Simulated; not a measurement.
Start from GaSe in the beta-GaS type structure (space group P6_3/mmc, No. 194; a = 3.753 Å, c = 16.118 Å; layered, stacked along the Cartesian z axis). Axes: x lies along a and z along c of the hexagonal cell.

Level of theory: Kohn–Sham DFT with the r2SCAN+rVV10 functional, run with PAW and 500 eV plane waves, spin-orbit coupling left out, earlier PAW set.

For the base:

```
Property              Result
-------------------  -------
Smallest direct gap  1.47 eV
```

Perturbation: uniaxial strain ε_yy = −0.83 %, all other strain components held at zero, atoms relaxed at fixed cell.

Q: What happens to the smallest direct gap?

A: The smallest direct gap grows by 0.09 eV, from 1.47 eV to 1.56 eV.

Q: How does this affect the stress?

A: The stress (xx, yy, zz, yz, xz, xy; compression positive) comes out as (0.25, 0.90, 0.09, 0.00, 0.00, 0.00) GPa.

Q: Estimate the effect on the largest internal atomic displacement.

A: The largest internal atomic displacement amounts to 0.012 Å.

No phonon test of stability was made.
